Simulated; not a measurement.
Take CaO in the rock salt structure (space group Fm-3m, No. 225; a = 4.831 Å) as the base. Axes: x, y, z lie along the cube axes.

Method: PBE, no SOC.

For the base:

| Property | Result |
|---|---|
| Band gap | 3.66 eV |

One thing is altered: a free-standing slab of 5 layers (10 atoms, 2 a layer) is cut normal to the z axis, with 15 Å of vacuum and the in-plane cell held at bulk.

Problem. Estimate the effect on the band gap and excess energy per area of both faces.

Solution. The band gap shrinks by 0.72 eV, from 3.66 eV to 2.94 eV; the excess energy per area of both faces (slab less bulk energy over the cell's area: twice a surface energy) comes out as 1.29 J/m².

Slab and bulk use different k-meshes, which limits the precision of the excess energy. No phonon test of stability was made.
